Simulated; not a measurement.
Consider this model of amorphous Ti$_{20}$O$_{41}$Ag$_{2}$.

```
Ag2Ti20O41
1.0
    9.50639     0.02509     0.07947
    0.02509     9.23241    -0.11720
    0.07947    -0.11720     9.09188
Ti O Ag
20 41 2
Direct
  0.70409   0.28803   0.60639
  0.92873   0.91008   0.03169
  0.24409   0.99111   0.30887
  0.21179   0.70897   0.08106
  0.61208   0.90775   0.32442
  0.40035   0.91744   0.64437
  0.94839   0.82028   0.40313
  0.77243   0.14694   0.90704
  0.56161   0.63060   0.53125
  0.76416   0.87729   0.69814
  0.54414   0.20420   0.23242
  0.37808   0.26944   0.53564
  0.26674   0.49329   0.75216
  0.74812   0.53705   0.84163
  0.43111   0.20763   0.89775
  0.07319   0.75185   0.74330
  0.32520   0.40519   0.15249
  0.58807   0.59579   0.12372
  0.90980   0.16692   0.29689
  0.94490   0.53575   0.18357
  0.69439   0.49953   0.62914
  0.38394   0.61699   0.14190
  0.32386   0.34369   0.35573
  0.32308   0.39289   0.92511
  0.47633   0.82054   0.45530
  0.22470   0.66198   0.88755
  0.51027   0.27026   0.71387
  0.38320   0.03301   0.81935
  0.91732   0.34588   0.22493
  0.63402   0.79062   0.16837
  0.14880   0.83239   0.38133
  0.24729   0.89802   0.12537
  0.77124   0.92975   0.91851
  0.70552   0.09951   0.26130
  0.53457   0.39718   0.16245
  0.00567   0.72229   0.08559
  0.10542   0.12440   0.31580
  0.96661   0.86339   0.60929
  0.57764   0.58448   0.91462
  0.57054   0.26282   0.44838
  0.74201   0.08223   0.70294
  0.22778   0.30684   0.67253
  0.40100   0.52719   0.60261
  0.91837   0.63034   0.36125
  0.33477   0.06989   0.52208
  0.78828   0.53974   0.05927
  0.60565   0.58194   0.35437
  0.24871   0.81443   0.65857
  0.79405   0.33226   0.81583
  0.91286   0.94110   0.24724
  0.74800   0.86638   0.47319
  0.58450   0.80425   0.69623
  0.85008   0.22877   0.48331
  0.35577   0.20783   0.10241
  0.06223   0.91418   0.88316
  0.91853   0.12390   0.03468
  0.45314   0.03096   0.27670
  0.09752   0.56225   0.67506
  0.60234   0.17340   0.99892
  0.85751   0.69614   0.79041
  0.14596   0.50954   0.16256
  0.12299   0.12308   0.78251
  0.21482   0.59024   0.42792
```

Methods: PBE, scalar-relativistic without spin-orbit coupling; r2SCAN, scalar-relativistic without spin-orbit coupling; HSE06, scalar-relativistic without spin-orbit coupling. Neutral PBE cell, which sets geometry, pressure and energy: sampling: a 2×2×2 Γ-centred mesh; Fermi-Dirac width 0.02 eV; no spin polarisation. Exact exchange is cut at the faces of this 9 Å cell, which leaves hybrid gaps a finite-size error.

A CHGNet melt-quench gave the starting glass, which DFT then relaxed. O atoms were pushed apart during the dynamics, to hinder bonds among them. The hot cell started wider than the set density and was brought back towards it in steps. It is the lowest in DFT energy of 2 quenches. It is a model cell: composition and starting density were chosen by hand, and all elements were melted together. No dispersion term was used. The simulated quench is rapid and tends to freeze in more defects than a deposited or slowly cooled glass has. Values belong to this one cell and scatter from quench to quench. Volume and shape were free in the relaxation.

### Question
Give the pressure, the energy against reference phases and the spacing of the highest filled and lowest empty levels.

### Answer

- Pressure on a 2×2×2 Γ-centred mesh: 0.06 GPa
- Largest force and stress component on that mesh (the relaxation ran on the zone centre alone): 0.18 eV/Å and 0.2 GPa
- Energy relative to anatase TiO2 + Ag2O (Pn-3m) (lowest mix at this level among the phases computed, not always the ambient ones): 0.135 eV/atom
- Level gap on a 2×2×2 Γ-centred mesh (PBE): 2.30 eV
- Level gap at the zone centre (PBE): 2.37 eV
- Level gap at the zone centre (r2SCAN): 2.64 eV
- Level gap at the zone centre (HSE06): 3.87 eV
- Distance between the nearest levels spread over more than a fifth of the atoms or a third of the atoms of their main element (six at least) (PBE, zone centre): 2.71 eV

### Question
At PBE and the zone centre, how localised are the states just below and above the Fermi level (participation number: the atoms over which a state spreads)?

### Answer
The highest filled state is spread over 4.1 atoms' worth, largest on Ag62, with weights by element (charge in smoothed Voronoi cells) Ag 0.49, O 0.46, Ti 0.06. The lowest empty state is spread over 10.6 atoms' worth, largest on Ti16, with weights by element (charge in smoothed Voronoi cells) Ti 0.81, O 0.18, Ag 0.01.

At PBE the levels at the filled edge of the gap are localised (band-tail or defect states), and the nearest spread-out levels lie 2.7 eV apart at the zone centre.

Neighbours within Ti-Ti 3.12 Å, Ti-O 2.52 Å, Ti-Ag 3.16 Å, O-O 1.58 Å, O-Ag 2.53 Å, Ag-Ag 3.19 Å count as bonded. Two cations that share two anions don't count as bonded, nor two that share one unless they lie closer than Ti-Ti 3.04 Å, Ti-Ag 3.07 Å, Ag-Ag 3.10 Å.

Added carriers, by PBE, scalar-relativistic without spin-orbit coupling run with an electronic-structure code on the zone centre alone. Charged cells keep the cell fixed and stand in a uniform background, with no image correction, at a width of 0.01 eV; where the count is odd the moment is locked at 1 μB, unless the neutral cell bore moments. Each starts from the undistorted neutral geometry alone. PBE's self-interaction favours spread-out carriers, so it can miss traps that a hybrid finds.

### Question
What happens at PBE when the cell takes an extra electron and the atoms relax?

### Answer
Relaxation lowers the charged cell by 0.05 eV. The largest moves are O23 0.09 Å, Ag62 0.07 Å, O26 0.05 Å, Ti12 0.05 Å. The level that holds the added charge spreads over 20.1 atoms' worth, most on Ti6 (weight 0.11): a carrier spread over the cell. No bond crosses its cut-off with a change of over 0.15 Å (metal-metal contacts aside). Made neutral again at that geometry, the cell lies +0.07 eV from the neutral start.

### Question
What happens at PBE when the cell takes a hole and the atoms relax?

### Answer
Relaxation lowers the charged cell by 0.19 eV. The largest moves are Ag62 0.22 Å, O28 0.15 Å, O56 0.15 Å, O42 0.13 Å. The level that was emptied spreads over 6.2 atoms' worth, most on Ag62 (weight 0.35): a partly localised carrier. Bonds broken: Ti19-O56. Bonds formed: O28-Ag62. Made neutral again at that geometry, the cell lies +0.37 eV from the neutral start.
